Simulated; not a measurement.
## Lattice parameter a of CsCl-type RhAl (model structure) at several levels of theory

No measured value is used here.

```tsv
level (code)	value (Å)
LDA	2.949
PBE	3.002
PBEsol	2.972
PBE-D3(BJ)	2.969
PBE-D4	(withheld)
rVV10	3.017
r²SCAN	(withheld)
```

Q: Complete the blanks.

A: 
- PBE-D4, value (Å): 2.967
- r²SCAN, value (Å): 2.978

The program's density-functional and Hartree–Fock values are scalar-relativistic unless marked +SOC, with PAW data made under PBE.

A model structure was made by putting elements into a prototype or built by hand; it is no filed structure, need not be a known phase, and can be a saddle point held by its symmetry.
